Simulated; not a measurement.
The parent structure is InAs in the zinc blende structure (space group F-43m, No. 216; a = 6.0261 Å). Axes: x, y, z lie along the cube axes.

Calculations: Kohn–Sham DFT with the LDA functional, run with PAW and 420 eV plane waves, no SOC.

Base values:

The shortest interatomic distance comes out as 2.609 Å.

Modification: the cell is compressed by 0.50 % along z with no lateral relaxation, atoms relaxed at fixed cell.

**Question.** Predict the new valley order.

**Answer.** The valley order (the lowest conduction-band minima on the path, energy above the VBM, named in the base's zone) amounts to Γ 0.02 eV; L along [1-11] 0.83 eV; X along [001] 1.40 eV; X along [100] 1.42 eV. The Γ entry is not the usual s-like conduction valley: LDA wrongly inverts the bands of InAs at Γ and closes its gap. The s-like state lies 0.35 eV below the VBM here, and the level at 0.02 eV is a p-like state that the strain splits from the valence-band top.

**Question.** How does this affect the shortest interatomic distance?

**Answer.** The shortest interatomic distance falls by 0.004 Å to 2.605 Å.

The cells carry an imposed strain or load. Stability against distortions was not tested. All final runs are without spin polarisation.
